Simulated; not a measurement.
Consider interstitial Li in amorphous Si20P2O45 (a melt-quenched model of 67 atoms), charge state +1. Computed with PBE, PAW (plane waves to 420 eV).

Input file:

Input:
```yaml
crystal:
  lattice:
    - [9.880151, 0.0, 0.0]
    - [0.0, 9.880151, 0.0]
    - [0.0, 0.0, 9.880151]
  atoms:
    - { symbol: Si, position: [0.6895556, 0.7364212, 0.5219179] }
    - { symbol: Si, position: [0.6415924, 0.2670836, 0.9546024] }
    - { symbol: Si, position: [0.9518493, 0.2666628, 0.2487546] }
    - { symbol: Si, position: [0.3192263, 0.0997292, 0.6961622] }
    - { symbol: Si, position: [0.483024, 0.9851624, 0.9202325] }
    - { symbol: Si, position: [0.1670327, 0.6503362, 0.5760487] }
    - { symbol: Si, position: [0.7240957, 0.3431551, 0.7429587] }
    - { symbol: Si, position: [0.1274959, 0.2589221, 0.855165] }
    - { symbol: Si, position: [0.6652035, 0.3446607, 0.2728733] }
    - { symbol: Si, position: [0.3067394, 0.9537938, 0.1898787] }
    - { symbol: Si, position: [0.5258146, 0.2676583, 0.530996] }
    - { symbol: Si, position: [0.4474984, 0.5587798, 0.6056998] }
    - { symbol: Si, position: [0.6391309, 0.6561301, 0.2368488] }
    - { symbol: Si, position: [0.0300835, 0.1061303, 0.6403105] }
    - { symbol: Si, position: [0.9876236, 0.4029911, 0.6310419] }
    - { symbol: Si, position: [0.9648927, 0.8560563, 0.4760127] }
    - { symbol: Si, position: [0.104846, 0.4670777, 0.0683678] }
    - { symbol: Si, position: [0.3337847, 0.6671601, 0.1320248] }
    - { symbol: Si, position: [0.7173666, 0.7895613, 0.8304419] }
    - { symbol: Si, position: [0.8500309, 0.6693591, 0.9955135] }
    - { symbol: P, position: [0.2846224, 0.618251, 0.8502647] }
    - { symbol: P, position: [0.0266276, 0.0366436, 0.2278555] }
    - { symbol: O, position: [0.4362979, 0.3990231, 0.5772771] }
    - { symbol: O, position: [0.2895453, 0.7924033, 0.226334] }
    - { symbol: O, position: [0.5919271, 0.3843488, 0.8417064] }
    - { symbol: O, position: [0.281743, 0.2208362, 0.80376] }
    - { symbol: O, position: [0.1892153, 0.0746307, 0.6031438] }
    - { symbol: O, position: [0.110635, 0.7865744, 0.5045995] }
    - { symbol: O, position: [0.8648147, 0.8201654, 0.9129889] }
    - { symbol: O, position: [0.3849506, 0.9643235, 0.0471021] }
    - { symbol: O, position: [0.3430041, 0.0573562, 0.3038431] }
    - { symbol: O, position: [0.1120802, 0.3032162, 0.0121024] }
    - { symbol: O, position: [0.0700105, 0.1573731, 0.3186675] }
    - { symbol: O, position: [0.3157687, 0.7193907, 0.9667913] }
    - { symbol: O, position: [0.8326261, 0.4458863, 0.670622] }
    - { symbol: O, position: [0.1804224, 0.6795318, 0.7450984] }
    - { symbol: O, position: [0.627694, 0.7638975, 0.3666449] }
    - { symbol: O, position: [0.9893349, 0.2496166, 0.5636055] }
    - { symbol: O, position: [0.6665917, 0.2544685, 0.6144379] }
    - { symbol: O, position: [0.1371115, 0.9823242, 0.1368409] }
    - { symbol: O, position: [0.4961365, 0.6420985, 0.1532694] }
    - { symbol: O, position: [0.6464066, 0.3123947, 0.1121417] }
    - { symbol: O, position: [0.7276733, 0.6274318, 0.8817489] }
    - { symbol: O, position: [0.0343417, 0.1273707, 0.8046071] }
    - { symbol: O, position: [0.5513481, 0.2726033, 0.3682867] }
    - { symbol: O, position: [0.9872415, 0.5771332, 0.0074315] }
    - { symbol: O, position: [0.3914382, 0.979072, 0.7803942] }
    - { symbol: O, position: [0.6934936, 0.8216973, 0.6675167] }
    - { symbol: O, position: [0.9200719, 0.1229966, 0.1482847] }
    - { symbol: O, position: [0.9652971, 0.9220165, 0.3168951] }
    - { symbol: O, position: [0.4252554, 0.1439797, 0.569476] }
    - { symbol: O, position: [0.9385102, 0.9833913, 0.5781442] }
    - { symbol: O, position: [0.6660205, 0.5059077, 0.3005739] }
    - { symbol: O, position: [0.3220287, 0.6288823, 0.5231753] }
    - { symbol: O, position: [0.0120915, 0.4092444, 0.2055165] }
    - { symbol: O, position: [0.8531082, 0.7366343, 0.4855238] }
    - { symbol: O, position: [0.2273381, 0.5435648, 0.1595129] }
    - { symbol: O, position: [0.8105915, 0.2857885, 0.3271612] }
    - { symbol: O, position: [0.7885372, 0.2500883, 0.8697053] }
    - { symbol: O, position: [0.4181624, 0.5980088, 0.7679081] }
    - { symbol: O, position: [0.2351534, 0.491564, 0.9162178] }
    - { symbol: O, position: [0.7713683, 0.6896771, 0.1421063] }
    - { symbol: O, position: [0.5997422, 0.6044997, 0.5689116] }
    - { symbol: O, position: [0.0714702, 0.3864239, 0.7682487] }
    - { symbol: O, position: [0.5545755, 0.1310086, 0.9399948] }
    - { symbol: O, position: [0.5958827, 0.8676267, 0.9082417] }
    - { symbol: O, position: [0.0660987, 0.5221763, 0.5451886] }
    - { symbol: Li, position: [0.2559137, 0.1419841, 0.4306436] }
  symmetry: { detect: false }
basis:
  ecutwfc: 420
  ecutrho_ratio: 4
  xc_grid: 2
kpoints:
  mp_grid: { grid: [1, 1, 1] }
hamiltonian:
  xc: pbe
  dispersion: none
  pseudopotentials: { kind: paw }
total_charge: 1
scf:
  occupations: { method: fermi_dirac, width: 0.01 }
  n_extra_bands: 17
  lower_state_search: "off"
relax:
  f_tol: 0.025
  max_steps: 70
  adjacent_minimum: "off"
  escape_saddle: false
output:
  forces: true
```

Output (shortened: later set-up and iteration lines, positions, band rows cut):

```
Relaxation: its limit of steps is 70 (relax.max_steps)
Pseudopotentials: kind: paw
Pseudopotential: Si, paw, valence charge 4
Pseudopotential: P, paw, valence charge 5
Pseudopotential: O, paw, valence charge 6
Pseudopotential: Li, paw, valence charge 3
Functional definition: PBE
Crystal: 68 atoms, lattice volume = 964.474 Å³
Basis set: ecut = 420 eV, 18853 PW (Γ), exchange–correlation on 144×144×144 points (8 copies of the dense FFT grid, shifted against one another)
Bands: 198, of which v1, the nominal top of the filled ones, is band 181 counted from 1 (180 counted from 0)
Symmetry: 1 space group operations
k-points: 1
Initial density: superposition of atomic densities (neutral atoms scaled as one to the charged cell's electrons …
Initial wavefunctions: pseudopotential atomic-orbital guess
Eigensolver: davidson (1 slots, one band per worker (no LLC map))
Functional: x = pbe(κ = 0.804, μ = 0.2195149727645171), c = pbe(β = 0.06672455060314922)
SCF iter   1: F=—  HF=-40031.893701 eV  |F-HF|=—  |Δ(HF+E_count)|=         —  Δρ=5.54e-3  dr2=2.78e-1  ethr=1.77e-3  ⟨swp⟩=8.0  Hψ=1093  notcnv=0  defer=5
all-band conjugate gradients solve this SCF's bands
preconditioner: auto → Resta (q_TF=auto, 2.317 Å⁻¹)
SCF iter   2: F=—  HF=-40031.830474 eV  |F-HF|=—  |Δ(HF+E_count)|=   6.32e-2  Δρ=1.60e-3  dr2=2.88e-2  ethr=7.67e-5  ⟨swp⟩=4.0  Hψ=412  notcnv=0  defer=10
SCF iter   3: F=—  HF=-40031.829238 eV  |F-HF|=—  |Δ(HF+E_count)|=   1.24e-3  Δρ=7.78e-4  dr2=1.04e-2  ethr=7.96e-6  ⟨swp⟩=4.0  Hψ=341  notcnv=0  defer=10
SCF iter   4: F=—  HF=-40031.829585 eV  |F-HF|=—  |Δ(HF+E_count)|=   3.47e-4  Δρ=3.76e-4  dr2=1.30e-3  ethr=2.89e-6  ⟨swp⟩=3.0  Hψ=347  notcnv=0  defer=10
SCF iter   5: F=—  HF=-40031.829379 eV  |F-HF|=—  |Δ(HF+E_count)|=   2.06e-4  Δρ=1.70e-4  dr2=3.06e-4  ethr=3.60e-7  ⟨swp⟩=3.0  Hψ=339  notcnv=0  defer=10
SCF iter   6: F=—  HF=-40031.829344 eV  |F-HF|=—  |Δ(HF+E_count)|=   3.49e-5  Δρ=4.65e-5  dr2=2.96e-5  ethr=8.46e-8  ⟨swp⟩=3.0  Hψ=325  notcnv=0  defer=10
SCF iter   7: F=-40031.829341 eV  HF=-40031.829346 eV  |F-HF|=4.32e-6  |Δ(HF+E_count)|=   1.45e-6  Δρ=2.88e-5  dr2=6.97e-6  ethr=4.32e-9  ⟨swp⟩=5.0  Hψ=792  notcnv=0
SCF 1 converged in 7 iterations: F = -40031.829341 eV  dr2 = 6.97e-6
relax step   1: F+E_penalty+E_count = -40031.82934140 eV  Δ(F+E_penalty+E_count) = +0.000e0 eV  max|allowed force component| = 2.705e0 eV/Å  Δτ_max = 0.0000 Å  (7 SCF iters, dr2 threshold 1.56e-5 eV, accepted)
density extrapolation: transplant  |δρ|_rms = 6.378e-2 e/Å³  SAD shift = 1.901e-2 e/Å³
SCF 2 converged in 5 iterations: F = -40031.989075 eV  dr2 = 3.10e-5
relax step   2: F+E_penalty+E_count = -40031.98907499 eV  Δ(F+E_penalty+E_count) = -1.597e-1 eV  max|allowed force component| = 1.661e0 eV/Å  Δτ_max = 0.0335 Å  (5 SCF iters, dr2 threshold 1.00e-4 eV, accepted)
density extrapolation: transplant  |δρ|_rms = 6.375e-2 e/Å³  SAD shift = 2.509e-2 e/Å³
SCF 3 converged in 5 iterations: F = -40032.090257 eV  dr2 = 7.65e-5
relax step   3: F+E_penalty+E_count = -40032.09025730 eV  Δ(F+E_penalty+E_count) = -1.012e-1 eV  max|allowed force component| = 1.843e-1 eV/Å  Δτ_max = 0.0460 Å  (5 SCF iters, dr2 threshold 1.00e-4 eV, accepted)
density extrapolation: transplant  |δρ|_rms = 6.376e-2 e/Å³  SAD shift = 6.422e-3 e/Å³
SCF 4 converged in 6 iterations: F = -40032.096089 eV  dr2 = 2.54e-7
relax step   4: F+E_penalty+E_count = -40032.09608919 eV  Δ(F+E_penalty+E_count) = -5.832e-3 eV  max|allowed force component| = 9.454e-2 eV/Å  Δτ_max = 0.0116 Å  (6 SCF iters, dr2 threshold 2.12e-6 eV, accepted)
density extrapolation: transplant  |δρ|_rms = 6.376e-2 e/Å³  SAD shift = 1.348e-2 e/Å³
SCF 5 converged in 7 iterations: F = -40032.100284 eV  dr2 = 7.44e-8
relax step   5: F+E_penalty+E_count = -40032.10028438 eV  Δ(F+E_penalty+E_count) = -4.195e-3 eV  max|allowed force component| = 7.168e-2 eV/Å  Δτ_max = 0.0266 Å  (7 SCF iters, accepted)
density extrapolation: transplant  |δρ|_rms = 6.375e-2 e/Å³  SAD shift = 1.014e-2 e/Å³
SCF 6 converged in 6 iterations: F = -40032.102663 eV  dr2 = 3.46e-7
relax step   6: F+E_penalty+E_count = -40032.10266320 eV  Δ(F+E_penalty+E_count) = -2.379e-3 eV  max|allowed force component| = 5.775e-2 eV/Å  Δτ_max = 0.0176 Å  (6 SCF iters, dr2 threshold 1.35e-6 eV, accepted)
density extrapolation: transplant  |δρ|_rms = 6.375e-2 e/Å³  SAD shift = 9.950e-3 e/Å³
SCF 7 converged in 6 iterations: F = -40032.103496 eV  dr2 = 2.93e-7
relax step   7: F+E_penalty+E_count = -40032.10349624 eV  Δ(F+E_penalty+E_count) = -8.330e-4 eV  max|allowed force component| = 7.989e-2 eV/Å  Δτ_max = 0.0170 Å  (6 SCF iters, dr2 threshold 1.92e-6 eV, accepted)
density extrapolation: transplant  |δρ|_rms = 6.376e-2 e/Å³  SAD shift = 9.166e-3 e/Å³
SCF 8 converged in 5 iterations: F = -40032.104734 eV  dr2 = 1.25e-6
relax step   8: F+E_penalty+E_count = -40032.10473403 eV  Δ(F+E_penalty+E_count) = -1.238e-3 eV  max|allowed force component| = 3.257e-2 eV/Å  Δτ_max = 0.0107 Å  (5 SCF iters, dr2 threshold 4.14e-6 eV, accepted)
density extrapolation: transplant  |δρ|_rms = 6.376e-2 e/Å³  SAD shift = 6.957e-3 e/Å³
SCF 9 converged in 7 iterations: F = -40032.105258 eV  dr2 = 2.23e-8
relax step   9: F+E_penalty+E_count = -40032.10525837 eV  Δ(F+E_penalty+E_count) = -5.243e-4 eV  max|allowed force component| = 1.661e-2 eV/Å  Δτ_max = 0.0092 Å  (7 SCF iters, accepted)
SCF converged after 7 iterations
Free energy (F): -40032.105258 eV
Harris-Foulkes:  -40032.105258 eV  (|F-HF|=3.95e-9)
Internal energy: -40032.105258 eV  (E = F + TS)
E sigma→0 (E₀):  -40032.105258 eV
Fermi energy:    4.505908 eV
--- Per-component energies (eV) ---
  E_band       = -2052.139720
  E_kinetic    = 9073.446129
  E_local      = -27027.020954  (includes V_loc(G=0)·N_el)
  E_nonlocal   = 2658.035795
  E_hartree    = 10154.354417
  E_xc         = -4579.715297
  E_vxc        = -5337.741053  (∫ρ·V_xc dr)
  E_paw        = -18564.764945  (= ΣΔE_a)
  E_vpaw       = -1727.680098  (= ΣTr[D̂ρ^β])
  E_aug_tail   = 0.114460  (compensation charges beyond the density's cutoff)
  E_ewald      = -11746.554863
  E_smearing   = -0.000000  (= −TS)
  E_closure    = -0.000000  (closes the sum)
  E_deformation_potential = 10.514810  (in the stress; not in F)
  Σ components = -40032.105258   (vs F -40032.105258, Δ=0.00e0)
  [band-id]    e_kinetic+e_local+e_nonlocal+2·e_hartree+e_vxc+e_vpaw+e_augmentation_tail = -2052.136887   (vs E_band -2052.139720, Δ=2.83e-3)
--- Forces (eV/Å), atoms counted from 1 ---
  atom   1  Si     0.00748933    -0.00174344    -0.00421799
  atom   2  Si     0.00250833    -0.00024863    -0.00100487
  atom   3  Si     0.00693354    -0.00054200    -0.00071678
  atom   4  Si    -0.00989756     0.00081782    -0.00734262
  atom   5  Si     0.00563968     0.00391634     0.01661356
  atom   6  Si    -0.00555604     0.00665744     0.00129258
  atom   7  Si    -0.00281467    -0.00421077     0.00111225
  atom   8  Si    -0.00421163     0.00002536     0.00001267
  atom   9  Si     0.00349695     0.00038412    -0.00340074
  atom  10  Si    -0.00835550    -0.00306781     0.01130512
  atom  11  Si     0.00746593    -0.00112255     0.00783659
  atom  12  Si    -0.00484509     0.00153000    -0.00120300
  atom  13  Si    -0.00453978    -0.00181332     0.00507890
  atom  14  Si     0.01314034     0.00424901    -0.00510266
  atom  15  Si     0.00055144    -0.00511088    -0.00490529
  atom  16  Si     0.00299464    -0.00649188     0.00516294
  atom  17  Si    -0.00321792    -0.00357948     0.00016691
  atom  18  Si     0.00095451     0.00944081     0.00702267
  atom  19  Si     0.00348055    -0.00195423    -0.00005695
  atom  20  Si    -0.00521256    -0.00020166    -0.00008018
  atom  21  P      0.00315651    -0.00523944    -0.00200432
  atom  22  P      0.00235633    -0.00417171    -0.00039675
  atom  23  O      0.00380437     0.00276473    -0.00194202
  atom  24  O     -0.00355769    -0.01095017    -0.00533251
  atom  25  O      0.00223938    -0.00036868    -0.00059669
  atom  26  O      0.00816816    -0.00369693     0.00008481
  atom  27  O     -0.00304123    -0.00441127     0.00430937
  atom  28  O      0.00276608    -0.00174309    -0.00230406
  atom  29  O      0.00061260    -0.00062103    -0.00081973
  atom  30  O      0.01104767    -0.00031352    -0.01335037
  atom  31  O      0.00160377     0.00390258    -0.00561015
  atom  32  O      0.00011647     0.00345338     0.00551528
  atom  33  O     -0.00556784     0.00320483    -0.00886233
  atom  34  O      0.00023402    -0.00161611    -0.00230696
  atom  35  O      0.00173583     0.00463806    -0.00021497
  atom  36  O     -0.00128516    -0.00139175    -0.00249557
  atom  37  O     -0.00035819    -0.00172119     0.00016972
  atom  38  O     -0.00622478     0.00924529     0.00281100
  atom  39  O      0.00053280     0.00367522    -0.00268962
  atom  40  O      0.00440040    -0.00061634     0.00949543
  atom  41  O      0.00141914     0.00731903    -0.00465724
  atom  42  O      0.00033292    -0.00022993     0.00087306
  atom  43  O      0.00174955     0.00097289    -0.00031941
  atom  44  O      0.00084742     0.00330076     0.00341027
  atom  45  O     -0.00728241    -0.00099645     0.00248211
  atom  46  O      0.00482449    -0.00057596     0.00293725
  atom  47  O     -0.00152429    -0.00048269    -0.00642444
  atom  48  O      0.00175239    -0.00249889     0.00335152
  atom  49  O      0.00251914    -0.00086653     0.00378794
  atom  50  O     -0.00733315    -0.00083349    -0.00720233
  atom  51  O     -0.00595376    -0.00653538     0.00003334
  atom  52  O      0.00054015    -0.00106431     0.00123142
  atom  53  O     -0.00293704     0.00212992    -0.00032518
  atom  54  O      0.00152581    -0.00284762     0.00010242
  atom  55  O      0.00343079     0.00030205    -0.00235819
  atom  56  O     -0.00553320     0.00128274     0.00012610
  atom  57  O     -0.00363607    -0.00643535     0.00159523
  atom  58  O     -0.00353304     0.00405084     0.00086875
  atom  59  O     -0.00071735     0.00057497    -0.00061489
  atom  60  O     -0.00383386     0.00413841     0.00037826
  atom  61  O      0.00003420     0.00204833    -0.00565670
  atom  62  O      0.00577584    -0.00081439    -0.00181635
  atom  63  O      0.00061671     0.00358117     0.00436101
  atom  64  O     -0.00638715    -0.00250132     0.00712159
  atom  65  O     -0.00471661    -0.00036047     0.00030579
  atom  66  O     -0.00775717     0.00027115    -0.00492113
  atom  67  O      0.00334283     0.00032076     0.00035960
  atom  68  Li     0.00373077     0.00575740    -0.00005566
  max |Σ_I F_I| component: 4.11e-5 eV/Å
--- Band table ---
  band table: none
--- Relaxed structure (9 steps of the walk, 9 accepted, 0 SCFs on fresh bases) ---
  F+E_penalty+E_count = -40032.10525837 eV   max|allowed force component| = 1.661e-2 eV/Å
```
